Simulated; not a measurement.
Nb, element substitutions

The parent structure is Nb in the bcc (W type) structure (space group Im-3m, No. 229).

Nb is modelled in the cubic space group Im-3m (No. 229), the bcc (W type) structure, Pearson symbol cI2. Lattice parameters: a = 3.2722 Å, b = 3.2722 Å, c = 3.2722 Å, α = 90.00°, β = 90.00°, γ = 90.00°. Nb on 2a is coordinated by 8 Nb at 2.834 Å and 6 Nb at 3.272 Å. (Neighbours: up to the widest gap in distance over summed covalent radii, below 1.35, at either atom.)
(The calculation used a cell of 1 atom; values per cell refer to that cell.)

Each row replaces one element on all its sites; cell and atoms are relaxed.

Method: PBEsol (PAW; 420 eV plane waves; without spin-orbit coupling).

Candidates:
(a) Nb → Cd
(b) Nb → Zr
(c) Nb → Mo

Before the change:

| Quantity | Value |
|---|---|
| Shortest interatomic distance | 2.834 Å |

### Question
Order them by shortest interatomic distance, highest first.

### Answer
(b) Nb → Zr (3.049 Å), (a) Nb → Cd (3.026 Å), (c) Nb → Mo (2.710 Å)

Stability against distortions was not tested. For Cd in this form, whether it has been made was not checked. The base started in P-1 and relaxed to Im-3m at this level. The final runs are not spin-polarised. This is not the structure that Cd has at room temperature and ambient pressure. This is not the structure that Zr has at room temperature and ambient pressure.
